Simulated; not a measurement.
Smallest direct gap on the k points sampled of SrO2 (I4/mmm, No. 139; cell taken from a computed entry) at several levels of theory

No measured value is used here.

```csv
level (code),value (eV),cell (Å³/atom)
LDA,2.53,13.01
r²SCAN+rVV10,3.41,13.71
dielectric-dependent PBEsol hybrid,5.73,13.61
HSE06,4.64,13.61
PBE0,5.40,13.61
r²SCAN0,5.73,13.61
```

Computed values are for a static lattice. Spin–orbit coupling is included only where a level's name says +SOC; with heavier elements it mostly lowers gaps and can invert bands.  Values are at the PBEsol cell; LDA at the level's own equilibrium cell; r²SCAN+rVV10 at the level's own relaxed cell. Cutoffs and k meshes differ between the levels. The program's density-functional and Hartree–Fock values are scalar-relativistic unless marked +SOC, with PAW data made under PBE.

The program is a code for electronic structure.
